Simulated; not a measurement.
## Lattice thermal conductivity of LiF in the rock salt structure

Method: a three-phonon Boltzmann calculation with natural isotopes; PBEsol; third-order constants from a 128-atom supercell out to 4.7 Å, harmonic mesh 8×8×8, k mesh 8×8×8, scattering mesh 21×21×21. Unless called populations, κ holds the coherence term between modes besides the Boltzmann populations.

| T (K) | κ (W/m/K) | κ, relaxation time | coherences (mean) |
|---|---|---|---|
| 150 | 39 | 36 | 0.16 |
| 200 | 27 | 25 | 0.22 |
| 250 | 20 | 19 | 0.27 |
| 300 | 16 | 16 | 0.31 |
| 400 | 12 | 12 | 0.37 |
| 500 | 9.7 | 9.3 | 0.43 |
| 600 | 8.2 | 7.9 | 0.47 |
| 800 | 6.3 | 6.0 | 0.53 |

```
Property                             Result
---------------------------------  --------
highest phonon frequency           19.1 THz
exponent n of κ ∝ T⁻ⁿ above 300 K      0.98
```

Computed at 300 K against measurement: lattice thermal conductivity 16.5 computed, 17.6 measured W/(m K) (-6 %; Cormac Toher, Corey Oses, Jose J. Plata et al., Physical Review Materials (2017), arXiv:1611.05714).  

Supercell, cutoff and meshes were set by a common rule and not converged for this crystal in particular.

No phase change or melting is allowed for: the numbers belong to this structure as given.

The PAW data sets were generated under PBE and serve the other functionals too.
